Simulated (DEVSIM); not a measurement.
Device: Co/ZrO2/p-In0.53Ga0.47As capacitor, at 250 K.

| layer (left to right) | material | thickness (nm) | Na (cm⁻³) |
|---|---|---|---|
| 1 | ZrO2 | 7.20 | - |
| 2 | In0.53Ga0.47As | 540 | 1.1e18 |

Metal gate on the left, work function 5 eV. Fixed charge at the semiconductor interface 2.5e10 cm⁻² (in units of +e); no interface traps.

The device is made up for the run: typed textbook-type constants, with dimensions and the other settings drawn at random. Values at 300 K; Nc and Nv go as T^1.5, mobilities as T to minus their exponent, the gap by Varshni's rule with the affinity fixed.

```
parameter         ZrO2  In0.53Ga0.47As
----------------  ----  --------------
gap (eV)           5.7            0.74
affinity (eV)      2.6            4.51
permittivity        25            13.9
Nc (cm⁻³)            -          2.1e17
Nv (cm⁻³)            -          7.7e18
Varshni α (eV/K)     -         0.00035
Varshni β (K)        -             190
```

DEVSIM, 1D Poisson equation in equilibrium, Boltzmann statistics, complete ionisation; no quantum confinement or tunnelling. Metal contacts follow the ideal Schottky-Mott rule: no Fermi-level pinning, no interface dipoles.

Q: Tabulate band edges, carrier densities and field at 0.3 V on the gate.

A: Energies count from the Fermi level of the right contact; mesh points crowd at the junctions.

```csv
x (μm),Ec (eV),Ev (eV),n (cm⁻³),p (cm⁻³),field (V/cm)
0.000,2.100,-3.600,< 1e2,< 1e2,180000
0.0008795,2.116,-3.584,< 1e2,< 1e2,180000
0.002294,2.142,-3.558,< 1e2,< 1e2,180000
0.004174,2.175,-3.525,< 1e2,< 1e2,180000
0.006240,2.213,-3.487,< 1e2,< 1e2,180000
0.007146,2.229,-3.471,< 1e2,< 1e2,180000
0.008103,0.349,-0.405,1.4e10,4.0e10,320000
0.01068,0.426,-0.328,4.1e8,1.4e12,280000
0.01486,0.530,-0.225,3300000,1.7e14,220000
0.02225,0.653,-0.102,11000,5.2e16,110000
0.03682,0.716,-0.039,590,9.8e17,6400
0.07524,0.719,-0.036,520,1.1e18,≈ 0
0.1374,0.719,-0.036,520,1.1e18,≈ 0
0.2473,0.719,-0.036,520,1.1e18,≈ 0
0.4149,0.719,-0.036,520,1.1e18,≈ 0
0.4757,0.719,-0.036,520,1.1e18,≈ 0
0.5101,0.719,-0.036,520,1.1e18,≈ 0
0.5275,0.719,-0.036,520,1.1e18,≈ 0
0.5394,0.719,-0.036,520,1.1e18,≈ 0
0.5435,0.719,-0.036,520,1.1e18,≈ 0
0.5457,0.719,-0.036,520,1.1e18,≈ 0
0.5472,0.719,-0.036,520,1.1e18,≈ 0
```
